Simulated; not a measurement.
# Band edges of rocksalt MgO (Fm-3m) under uniaxial stress along [001]

Cell and atoms are relaxed with PBEsol to each stress (compression positive); bands and masses by PBE, rigid bands (plane waves, PAW, scalar-relativistic). Strains are changes of length against the unloaded cell.

```cif
data_Mg4O4
_chemical_formula_sum 'Mg4 O4'
_space_group_name_H-M_alt 'Fm-3m'
_space_group_IT_number 225
_space_group_name_Hall '-F 4 2 3'
_cell_length_a 4.21414
_cell_length_b 4.21414
_cell_length_c 4.21414
_cell_angle_alpha 90.000
_cell_angle_beta 90.000
_cell_angle_gamma 90.000
loop_
_atom_site_label
_atom_site_type_symbol
_atom_site_symmetry_multiplicity
_atom_site_Wyckoff_symbol
_atom_site_fract_x
_atom_site_fract_y
_atom_site_fract_z
_atom_site_occupancy
Mg1 Mg 4 a 0.00000 0.00000 0.00000 1
O1 O 4 b 0.50000 0.50000 0.50000 1
```
(The calculation used a cell of 2 atoms; values per cell refer to that cell.)

| stress (GPa) | strain [001] (%) | strain [100] (%) | gap (eV) | mₑ* [001] | mₑ* [100] | mₕ* [001] | mₕ* [100] |
|---|---|---|---|---|---|---|---|
| -15.00 | 12.64 | -2.27 | 3.872 | 0.28 | 0.37 | 0.63 | 3.2 |
| -9.00 | 4.79 | -1.01 | 4.391 | 0.32 | 0.36 | 1.15 | 2.5 |
| -3.00 | 1.29 | -0.30 | 4.639 | 0.35 | 0.36 | 2.3 | 2.3 |
| 0 | 0 | 0 | 4.730 | 0.36 | 0.36 | 2.3 | 2.3 |
| 3.00 | -1.12 | 0.27 | 4.775 | 0.37 | 0.36 | 2.1 | 2.3 |
| 9.00 | -2.99 | 0.75 | 4.842 | 0.38 | 0.35 | 2.0 | 2.1 |
| 15.00 | -4.53 | 1.18 | 4.889 | 0.40 | 0.35 | 1.99 | 2.00 |

[001] is the direction of the load; [010] strains as [100]. Masses are conductivity masses at 300 K in electron masses.

**Question.** From the two loads next to zero, find the Young modulus and the ratio of transverse to axial strain.

**Answer.** Between -3.00 and 3.00 GPa the strain along [001] changes by -2.41 % and that along [100] by 0.57 %. The modulus is 6.00/0.0241 = 250 GPa and the ratio of the strains 0.24 (PBEsol, atoms relaxed). Along [001] C₁₁ = E(1 − ν)/((1 + ν)(1 − 2ν)) and C₁₂ = C₁₁ν/(1 − ν), which gives C₁₁ ≈ 290 GPa and C₁₂ ≈ 90 GPa.

**Question.** Is the response still linear at the largest tension?

**Answer.** The modulus predicts 6.02 % at -15.00 GPa; the table has 12.64 %, so the crystal is softer there.

**Question.** How fast does the gap move on either side of zero load?

**Answer.** Under tension, (4.639 − 4.730) eV over -3.00 GPa = 30 meV/GPa, or about -7.1 eV per unit strain; under compression, (4.775 − 4.730) eV over 3.00 GPa = 15 meV/GPa, or about -4.0 eV per unit strain. The two slopes part by 15 meV/GPa; gaps are resolved to about 0.01 eV, which allows 7 meV/GPa, so they differ.

Masses are those of dilute carriers in rigid bands with one relaxation time, without polarons. Third decimals of gaps are kept for the arithmetic. Spin-orbit coupling is left out. Every relaxation keeps the rocksalt phase (space group I4/mmm under this load), so a transition, a distortion that breaks the symmetry or fracture can't show.
